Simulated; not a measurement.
A geometry from early in the relaxation of Cl on the 1x1 (0001) surface of V2AlC (cut with top plane Al), one in a 1x1 cell, started at the site 'hollow Al-Al-Al over C at depth 3.3 Å'.

```yaml
crystal:
  lattice:
    - [2.90657, 0.00000, 0.00000]
    - [-1.45328, 2.51716, 0.00000]
    - [0.00000, 0.00000, 32.50000]
  atoms:
    - { symbol: Al, position: [0.66666, 0.33333, 0.29811] }
    - { symbol: V, position: [0.33333, 0.66667, 0.36448] }
    - { symbol: C, position: [0.00000, 0.00000, 0.39900] }
    - { symbol: V, position: [0.66666, 0.33333, 0.43346] }
    - { symbol: Al, position: [0.33333, 0.66667, 0.50000] }
    - { symbol: V, position: [0.66666, 0.33333, 0.56654] }
    - { symbol: C, position: [0.00000, 0.00000, 0.60100] }
    - { symbol: V, position: [0.33333, 0.66667, 0.63552] }
    - { symbol: Al, position: [0.66666, 0.33333, 0.70189] }
    - { symbol: Cl, position: [0.00000, 0.00000, 0.74989] }
```

Model: 10-atom slab, 13.1 Å thick at the start under the adsorbate, 12x12x1 mesh, Fermi-Dirac 0.1 eV, dipole correction, one frame; start symmetry kept, larger cells not searched; no spin, no spin-orbit, no U, no dispersion correction.

Q: Which of the free atoms feel forces over three tenths of the largest in PBE, and what are they? Held atoms (counted from 1): 1, 2, 3, 4.

A: 

| atom | Fx (eV/Å) | Fy | Fz |
|---|---|---|---|
| Al9 | 0.00 | 0.00 | -2.40 |
| Cl10 | 0.00 | 0.00 | 2.05 |
